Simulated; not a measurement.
Reference: PbI₂ (R-3m), PBEsol+D3BJ with spin-orbit coupling, rigid bands (plane waves, PAW); axes and stresses refer to this cell.

```xyz
3
Lattice="2.2141 1.2783 6.8314 -2.2141 1.2783 6.8314 0.0000 -2.5566 6.8314" Properties=species:S:1:pos:R:3 pbc="T T T"
Pb     0.0000     0.0000     0.0000
I      0.0000     0.0000    15.5589
I      0.0000     0.0000     4.9353
```

- Seebeck coefficient, n-type 1e19 cm⁻³: -191 μV/K
- electron conductivity mass: 0.33 mₑ
- Seebeck coefficient, p-type 1e19 cm⁻³: 182 μV/K

Problem. After one change the values are Seebeck coefficient, n-type 1e19 cm⁻³ -365 μV/K; electron conductivity mass 0.37 mₑ; Seebeck coefficient, p-type 1e19 cm⁻³ 486 μV/K. Name the change that produced these shifts.
A) biaxial stress xx = yy = 2 GPa (compression positive)
B) hydrostatic pressure 2 GPa
C) biaxial stress xx = yy = 1 GPa (compression positive)
D) uniaxial stress zz = 2 GPa (compression positive)

Solution. D, uniaxial stress zz = 2 GPa (compression positive). This is no small elastic strain: in the relaxation the layered cell collapsed to a different structure of the same space group, the z component of each lattice vector falling from 6.83 to 3.33 Å while the cell widened in the plane. The large shifts belong to that new structure.

Masses are for dilute carriers at 300 K, harmonic means over directions unless an axis is named. Seebeck coefficients are for the stated density at 300 K, with one relaxation time for all states and whether or not that doping can be reached. Stresses and pressures are the targets of the relaxation.  The relaxation under load keeps the space group, but the structure can still change within it, as it does here at zz = 2 GPa.

Formula and space group known from diffraction (Crystallography Open Database), not checked to be the room-temperature form: PbI2 (R-3m). PBEsol with a dispersion correction tends to overbind, so the cell can be several per cent short, in bad cases over ten, which usually narrows a gap: PbI2 (R-3m).
